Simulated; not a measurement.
A self-consistent single point of BAs (R3m, 2 atoms in the cell) with the unnamed code.

Level of theory: PBE, PAW files (plane waves; the unnamed code).

```yaml
crystal:
  lattice:
    - [0.00000, 2.38283, 2.38283]
    - [2.38283, 0.00000, 2.38283]
    - [2.38283, 2.38283, 0.00000]
  atoms:
    - { symbol: B, position: [0.00606, 0.00606, 0.00606] }
    - { symbol: As, position: [0.25000, 0.25000, 0.25000] }
```

Reference input (self-consistent single point, DFT, PBE, plane waves, PAW files): basis.ecutwfc = 420 eV; kpoints.mp_grid.grid = 9 9 9; hamiltonian.xc = pbe; hamiltonian.pseudopotentials = {kind: paw} (the program's default PAW files); scf.occupations.method = fermi_dirac; scf.occupations.width = 0.02 eV. This run's input differs from it in these lines:

Unnamed-code input:
```diff
@@ -12,3 +12,3 @@
 kpoints:
-  mp_grid: { grid: [9, 9, 9] }
+  mp_grid: { grid: [8, 8, 8] }
 hamiltonian:
```

Output (repeated stretches shortened):

```
SCF iter   1: F=—  HF=-5012.730331 eV  |F-HF|=—  |Δ(HF+E_count)|=         —  Δρ=7.90e-2  dr2=2.19e0  ethr=3.10e-3  ⟨swp⟩=5.7  Hψ=4785  notcnv=0
all-band conjugate gradients solve this SCF's bands
preconditioner: auto → none
SCF iter   2: F=—  HF=-5012.109980 eV  |F-HF|=—  |Δ(HF+E_count)|=   6.20e-1  Δρ=2.60e-2  dr2=1.58e-1  ethr=3.10e-3  ⟨swp⟩=2.9  Hψ=1960  notcnv=0
   [... lines left out ...]
SCF iter   5: F=—  HF=-5012.078351 eV  |F-HF|=—  |Δ(HF+E_count)|=   8.14e-4  Δρ=1.03e-3  dr2=2.14e-4  ethr=2.54e-5  ⟨swp⟩=3.0  Hψ=1690  notcnv=0
SCF iter   6: F=—  HF=-5012.078365 eV  |F-HF|=—  |Δ(HF+E_count)|=   1.38e-5  Δρ=1.28e-4  dr2=3.08e-6  ethr=1.19e-6  ⟨swp⟩=3.0  Hψ=1473  notcnv=0
SCF iter   7: F=—  HF=-5012.078366 eV  |F-HF|=—  |Δ(HF+E_count)|=   1.39e-6  Δρ=7.95e-6  dr2=1.26e-8  ethr=5.56e-10  ⟨swp⟩=3.6  Hψ=3961  notcnv=0
SCF iter   8: F=-5012.078366 eV  HF=-5012.078366 eV  |F-HF|=6.37e-12  |Δ(HF+E_count)|=   2.29e-8  Δρ=5.17e-7  dr2=7.05e-11  ethr=6.98e-11  ⟨swp⟩=2.0  Hψ=2755  notcnv=0
SCF 1 converged in 8 iterations: F = -5012.078366 eV  dr2 = 7.05e-11
Free energy (F): -5012.078366 eV
Internal energy: -5012.078366 eV  (E = F + TS)
E sigma→0 (E₀):  -5012.078366 eV
Fermi energy:    11.493476 eV
--- Forces (eV/Å), atoms counted from 1 ---
  atom   1  B     -0.52653131    -0.52653131    -0.52653131
  atom   2  As     0.52653112     0.52653112     0.52653112
--- Stress (GPa, compression-positive) ---
        3.980538       1.436756       1.436756
        1.436756       3.980538       1.436756
        1.436756       1.436756       3.980538
  P = ⅓ Tr σ = 3.9805 GPa (39.805 kbar)
  The stress holds the Pulay correction. Without it, at fixed plane waves, as pw.x and ABINIT print it: P = 3.8955 GPa
```

The run converged in 8 iterations. Against the reference run the free energy stays essentially unchanged (within 1 meV/atom), the pressure stays at 3.98 GPa, the largest force moves little (0.911 to 0.912 eV/Å) and the gap on the mesh goes from 0.999 to 0.970 eV.

The starting cell has typed, rounded lattice constants, without a prior relaxation at this level. Its lattice was rescaled by up to half a per cent. One atom was moved a little off its site on purpose. With a pressure of about 4 GPa the cell is away from its equilibrium volume at this level. The unnamed code's pressure includes its estimate of the finite-basis (Pulay) stress.
